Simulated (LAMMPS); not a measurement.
LAMMPS 22 Jul 2025, classical MD, Born-Mayer-Huggins in the Tosi-Fumi form: NaCl, 2744 atoms.

| Quantity | Value |
|---|---|
| task | MD, nve |
| potential | Born-Mayer-Huggins in the Tosi-Fumi form |
| copies of the repeat unit | 7×7×7 |
| shape (slab and sphere leave vacuum in the box) | bulk |
| steps | 200 |
| timestep | 2 fs |
| neighbor skin | 2 Å |
| neigh_modify | every 1 delay 0 check yes |
| thermo | 50 |
| pair cutoff | 10 Å |
| newton | on (default) |
| atom_modify sort (bins of 2 Å where set) | 1000 (default) |
| comm_style | brick (default) |
| box | 39.5 × 39.5 × 39.5 Å |
| start | generated rock salt lattice, warmed in an untimed run |

All runs start from one configuration, warmed at this fixed volume for 1000 steps under a thermostat at 100 K. The reference run has a mean temperature of 102 K and a mean pressure of 0.0 GPa.

Differences are taken against the run with kspace_style = pppm, kspace_accuracy = 1e-08, kspace_modify order 7; no run here is proven converged. Each setting ran once; only counts and results are compared.

Settings tried, all else as in the reference:
- kspace_style = msm, kspace_accuracy = 0.0001, kspace_modify not set
- kspace_style = dsf, kspace_modify not set, damping = 0.3
- kspace_style = ewald, kspace_accuracy = 0.0001, kspace_modify not set
- kspace_style = wolf, kspace_modify not set, damping = 0.1
- kspace_style = wolf, kspace_modify not set, damping = 0.3
- kspace_style = dsf, kspace_modify not set, damping = 0.2
- kspace_style = pppm/stagger, kspace_accuracy = 0.0001, kspace_modify order 5 diff ik (default)
- kspace_style = dsf, kspace_modify not set, damping = 0.1
- kspace_style = wolf, kspace_modify not set, damping = 0.2

Question: Which settings reproduce the reference to 1.0 meV/atom in energy, 10 meV/Å in forces on 48 atoms (largest component)?

Answer: Within it: kspace_style = pppm/stagger, kspace_accuracy = 0.0001, kspace_modify order 5 diff ik (default); kspace_style = msm, kspace_accuracy = 0.0001, kspace_modify not set; kspace_style = ewald, kspace_accuracy = 0.0001, kspace_modify not set. Outside: kspace_style = dsf, kspace_modify not set, damping = 0.1; kspace_style = dsf, kspace_modify not set, damping = 0.2; kspace_style = wolf, kspace_modify not set, damping = 0.2; kspace_style = wolf, kspace_modify not set, damping = 0.3; kspace_style = dsf, kspace_modify not set, damping = 0.3; kspace_style = wolf, kspace_modify not set, damping = 0.1.

| setting | k-space grid | energy against the reference | difference in forces on 48 atoms (largest component) |
|---|---|---|---|
| the reference | 80×80×80 | — | — |
| kspace_style = pppm/stagger, kspace_accuracy = 0.0001, kspace_modify order 5 diff ik (default) | 18×18×18 | −0.052 meV/atom | 0.83 meV/Å |
| kspace_style = msm, kspace_accuracy = 0.0001, kspace_modify not set | 16×16×16 | −0.100 meV/atom | 0.16 meV/Å |
| kspace_style = ewald, kspace_accuracy = 0.0001, kspace_modify not set | — | −0.12 meV/atom | 1.1 meV/Å |
| kspace_style = dsf, kspace_modify not set, damping = 0.1 | — | +0.54 meV/atom | 27 meV/Å |
| kspace_style = dsf, kspace_modify not set, damping = 0.2 | — | +5.9 meV/atom | 36 meV/Å |
| kspace_style = wolf, kspace_modify not set, damping = 0.2 | — | +6.6 meV/atom | 36 meV/Å |
| kspace_style = wolf, kspace_modify not set, damping = 0.3 | — | −0.82 meV/atom | 85 meV/Å |
| kspace_style = dsf, kspace_modify not set, damping = 0.3 | — | −0.82 meV/atom | 85 meV/Å |
| kspace_style = wolf, kspace_modify not set, damping = 0.1 | — | +8.6 meV/atom | 27 meV/Å |

Total energies are compared; such shifts often cancel in part in energy differences. MSM sets its own Coulomb cutoff to reach the accuracy. Energies and forces are those of the first step; by LAMMPS's own estimate the reference reaches a relative force accuracy of 1e-07. The tolerance is a choice made for this comparison.
